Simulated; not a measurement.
The slab is beta-cristobalite SiO2(111) with single silanols, 2x2 cell, lowest Si atoms H-capped and held; cell 10.3 x 10.3 Å at 60°; in-plane lattice constant set by hand; about 7 Å thick over the host's atoms, 24 atoms held. The numbers are results of PBE-D3(BJ) (plane waves to 420 eV, PAW), not measurements. k mesh 1 x 1 x 1. The slab states were run without spin polarisation. Results hold for this slab, coverage and mesh. All energies are electronic energies at 0 K, without vibrations. Each state was relaxed from one prepared geometry.

End state of this step: H2O attacks the fragment of 3DMAS (once exchanged) and HNMe2 forms. Atoms near the product:

```csv
atom,x (Å),y (Å),z (Å)
Si(8),10.349,9.095,7.587
Si(12),7.573,4.460,7.566
O(29),6.057,5.024,7.471
O(35),10.237,7.714,6.735
O(41),8.585,5.681,7.187
O(48),4.773,8.720,9.223
H(49),4.342,9.503,9.663
O(50),7.883,3.951,9.095
O(54),10.154,8.731,9.190
H(55),10.783,9.202,9.758
Si(a0),9.288,3.369,9.761
N(a10),8.833,1.976,10.729
C(a11),9.747,1.636,11.826
H(a12),9.674,0.562,12.061
H(a13),10.784,1.845,11.533
H(a14),9.529,2.212,12.742
C(a15),7.440,1.700,11.060
H(a16),7.298,0.614,11.209
H(a17),7.118,2.205,11.989
H(a18),6.789,2.048,10.248
N(a19),8.974,6.772,11.033
C(a20),7.505,6.731,11.021
H(a21),7.058,7.723,11.200
H(a22),7.152,6.365,10.051
H(a23),7.150,6.038,11.796
C(a24),9.511,7.320,12.283
H(a25),9.122,8.329,12.501
H(a26),9.243,6.658,13.118
H(a27),10.607,7.363,12.221
H(a28),10.182,2.866,8.691
O(b0),10.105,4.503,10.590
H(b1),9.293,7.373,10.261
H(b2),9.611,5.450,10.781
```

Task: What energy does it take to move HNMe2 into the gas, one a cell, with the surface relaxed behind it, and what are its closest contacts before it leaves?

Result: 0.96 eV. Its closest contacts to the rest of the cell: N(a19)...H(b2) 1.49 Å, H(b1)...O(54) 1.93 Å, H(b1)...H(b2) 2.02 Å.

Here 3DMAS is SiH(NMe2)3; HNMe2 is dimethylamine. The cristobalite slab is an idealised model of a hydroxylated silica surface, not a relaxed bulk phase.
